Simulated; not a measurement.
Consider the following.

```yaml
crystal:
  lattice:
    - [-0.04633, 3.01115, 3.01115]
    - [3.01115, -0.04633, 3.01115]
    - [3.01115, 3.01115, -0.04633]
  atoms:
    - { symbol: Cd, position: [0.00169, 0.00169, 0.00169] }
    - { symbol: Se, position: [0.74831, 0.74831, 0.74831] }
```

Calculation: PBEsol with spin-orbit coupling, rigid bands (plane waves, PAW). Condition of this run: uniaxial stress along [111] of 1 GPa (compression positive) (the target of the relaxation). Cell: cell and atoms relaxed with PBEsol, then loaded as said.

Q: What conductivity effective mass do dilute holes have at 300 K, taken from the conductivity averaged over all directions?

A: 0.56 mₑ. This is an average: under this stress the holes are lighter along [111] than across it.

Q: And the band gap?

A: 0.34 eV at this level; semilocal functionals usually fall short of the measured gap.

Rigid bands, one relaxation time for all states, no polarons.
